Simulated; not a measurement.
A 120-atom cell of Ni on the Ga site in beta Ga2O3, charge 0, off equilibrium (a step of a relaxation). All values below come from PBE, PAW (plane waves to 420 eV). 2×2×2 shifted k-points, spin-polarised from a moment of 1 μB. The relaxation began from the geometry relaxed at the charge before, with small random moves. Other starts of this defect can end lower.

```
120
Lattice="12.455 0.000 0.002 0.000 9.250 0.000 -2.785 0.000 11.420" Properties=species:S:1:pos:R:3 pbc="T T T"
Ga    -0.003    -0.051     4.566
Ni     1.554     1.575     1.874
Ga     3.264    -0.036     3.953
Ga     4.784     1.545     1.151
Ga     6.240     1.530     4.538
Ga     7.758     0.005     1.792
Ga     9.527     1.520     3.912
Ga    11.088     0.033     1.192
O     -0.988     1.495     4.235
O      1.877     0.096     0.709
O      1.385    -0.110     3.317
O      3.388     1.546     2.458
O      2.956     1.534     5.082
O      5.800     0.014     1.472
O      5.225    -0.002     4.240
O      8.103     1.542     0.621
O      7.606     1.536     3.222
O      9.694     0.007     2.484
O      9.175    -0.019     5.092
O     12.124     1.571     1.463
Ga    -1.377     0.079    10.304
Ga     0.136     1.534     7.513
Ga     1.902     0.003     9.626
Ga     3.429     1.535     6.881
Ga     4.843     1.548    10.245
Ga     6.374     0.002     7.512
Ga     8.140     1.570     9.636
Ga     9.655    -0.014     6.890
O     -2.372     1.601     9.949
O      0.472    -0.021     6.362
O     -0.026     0.013     8.965
O      2.062     1.539     8.191
O      1.550     1.549    10.777
O      4.429    -0.004     7.184
O      3.846     0.005     9.957
O      6.719     1.538     6.334
O      6.216     1.551     8.939
O      8.292     0.009     8.208
O      7.803     0.037    10.818
O     10.651     1.530     7.173
Ga     0.009     3.029     4.523
Ga     1.568     4.661     1.723
Ga     3.303     3.072     3.906
Ga     4.816     4.617     1.168
Ga     6.246     4.613     4.536
Ga     7.763     3.078     1.788
Ga     9.532     4.604     3.909
Ga    11.097     3.108     1.176
O     -0.972     4.583     4.226
O      1.974     3.203     0.571
O      1.378     2.995     3.176
O      3.460     4.622     2.496
O      2.935     4.598     5.081
O      5.804     3.070     1.469
O      5.240     3.071     4.236
O      8.100     4.623     0.621
O      7.608     4.607     3.217
O      9.706     3.072     2.474
O      9.183     3.063     5.080
O     12.068     4.661     1.465
Ga    -1.370     3.146    10.250
Ga     0.145     4.609     7.489
Ga     1.901     3.093     9.614
Ga     3.429     4.614     6.877
Ga     4.842     4.632    10.244
Ga     6.375     3.083     7.508
Ga     8.136     4.652     9.633
Ga     9.653     3.070     6.880
O     -2.379     4.686     9.934
O      0.496     3.059     6.314
O     -0.016     3.098     8.909
O      2.064     4.627     8.188
O      1.576     4.636    10.787
O      4.431     3.076     7.172
O      3.847     3.089     9.947
O      6.721     4.620     6.333
O      6.217     4.631     8.938
O      8.292     3.091     8.199
O      7.799     3.110    10.808
O     10.656     4.610     7.162
Ga     0.015     6.130     4.537
Ga     1.525     7.740     1.860
Ga     3.300     6.148     3.917
Ga     4.818     7.708     1.185
Ga     6.229     7.706     4.540
Ga     7.758     6.163     1.792
Ga     9.516     7.689     3.922
Ga    11.048     6.191     1.177
O     -1.006     7.663     4.263
O      1.898     6.250     0.624
O      1.381     6.133     3.226
O      3.466     7.700     2.510
O      2.969     7.669     5.118
O      5.816     6.162     1.470
O      5.246     6.153     4.251
O      8.100     7.712     0.630
O      7.600     7.709     3.225
O      9.678     6.161     2.486
O      9.171     6.139     5.085
O     12.049     7.726     1.488
Ga    -1.379     6.226    10.252
Ga     0.131     7.693     7.525
Ga     1.902     6.178     9.634
Ga     3.437     7.696     6.910
Ga     4.849     7.717    10.252
Ga     6.378     6.166     7.507
Ga     8.142     7.742     9.640
Ga     9.653     6.150     6.881
O     -2.368     7.778     9.992
O      0.485     6.154     6.335
O     -0.016     6.177     8.935
O      2.062     7.712     8.212
O      1.546     7.719    10.811
O      4.434     6.151     7.187
O      3.849     6.178     9.954
O      6.713     7.710     6.336
O      6.218     7.722     8.942
O      8.292     6.181     8.201
O      7.787     6.199    10.802
O     10.645     7.692     7.193
```

Question: Which atoms (counted from 1) feel the largest forces, and how much energy is released by the end of this relaxation?

Answer: 
```tsv
atom	Fx	Fy	Fz	size (eV/Å)
O50	-0.03	-0.34	0.25	0.42
O51	0.02	0.32	0.04	0.32
O11	0.00	0.20	-0.24	0.31
Ga42	-0.07	0.08	0.25	0.27
Ga61	-0.07	-0.04	-0.21	0.23
```
Relaxation lowers the energy by 0.043 eV.
